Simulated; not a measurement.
**Mg (model structure, started from the omega type, P6/mmm, No. 191, 3 atoms in the cell): properties by level of theory**

| level (code) | lattice parameter a (Å) | c axis length (Å) | bulk modulus B0 (GPa) | cohesive energy (eV/atom) |
|---|---|---|---|---|
| LDA | 5.003 | 3.032 | 37.5 | 1.71 |
| PBEsol | 5.072 | 3.073 | 35.4 | 1.65 |
| r²SCAN | 5.071 | 3.076 | 37.7 | 1.65 |

Caveats: the bulk modulus is −V dP/dV from two cells at ±2 % in volume, scaled from the relaxed cell at fixed c/a (LDA, PBEsol, r²SCAN). The program's density-functional and Hartree–Fock values are scalar-relativistic unless marked +SOC, with PAW data made under PBE.

The free Mg atom is in its closed-shell state, with no spin moment; spin–orbit coupling is left out.

The computed numbers hold no vibrational or temperature effects.

A model structure was made by putting elements into a prototype or built by hand; it is no filed structure, need not be a known phase, and can be a saddle point held by its symmetry.

The program is a quantum-chemistry and plane-wave code.
